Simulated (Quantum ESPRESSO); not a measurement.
A working Quantum ESPRESSO input for As2Pt (Pa-3, 12 atoms in the cell) (DFT, PBE, plane waves, SSSP 1.1.2 efficiency (PBE) pseudopotentials):

```fortran
&control
   calculation = 'scf'
   prefix = 'run'
   outdir = './out'
   pseudo_dir = './'
   tprnfor = .true.
   tstress = .true.
/
&system
   ibrav = 1
   celldm(1) = 11.12251223
   nat = 12
   ntyp = 2
   ecutwfc = 40
   ecutrho = 320
   occupations = 'smearing'
   smearing = 'gaussian'
   degauss = 0.0036749
/
&electrons
   conv_thr = 1.0e-11
/
ATOMIC_SPECIES
As    74.9216  As.pbe-n-rrkjus_psl.0.2.UPF
Pt   195.0840  pt_pbe_v1.4.uspp.F.UPF
ATOMIC_POSITIONS crystal
As    0.38409000    0.38409000    0.38409000
As    0.61591000    0.61591000    0.61591000
As    0.11591000    0.61591000    0.88409000
As    0.88409000    0.38409000    0.11591000
As    0.88409000    0.11591000    0.61591000
As    0.11591000    0.88409000    0.38409000
As    0.61591000    0.88409000    0.11591000
As    0.38409000    0.11591000    0.88409000
Pt    0.00000000    0.00000000    0.00000000
Pt    0.50000000    0.00000000    0.50000000
Pt    0.50000000    0.50000000    0.00000000
Pt    0.00000000    0.50000000    0.50000000
K_POINTS automatic
3 3 3  0 0 0
```

The run converged in 12 iterations: free energy E − TS -13452.4791 eV; top of the valence band (on the code's own zero) 13.33 eV; gap on the k-point mesh 0.82 eV; pressure 15.47 GPa; largest force (vector length) 0.212 eV/Å. Each of these slips is then made, one at a time:

(1)
```diff
+   electron_maxstep = 3
```

(2)
```diff
-   smearing = 'gaussian'
+   smearing = gaussian
```

Problem. Predict the outcome of each change.

Solution. 
(1) An iteration limit that is too low. The run ended unconverged after 3 iterations.

(2) A string without quotes in a namelist. The program stopped before any SCF iteration.
```
Error in routine  read_namelists (1):
bad line in namelist &system: "   degauss = 0.0036749" (error could be in the previous line)
```

The starting cell comes from a database of computed structures (which also holds hypothetical and non-ambient phases and stackings), without a prior relaxation at this level. Its lattice was rescaled by a random factor within 2.5 % of one. Spin-orbit coupling is off. In the base run, with a pressure of about 15 GPa the cell is away from its equilibrium volume at this level.

Left out of this page: 3 runs of the series outside the window shown, repeating another row's setting, or not comparable.
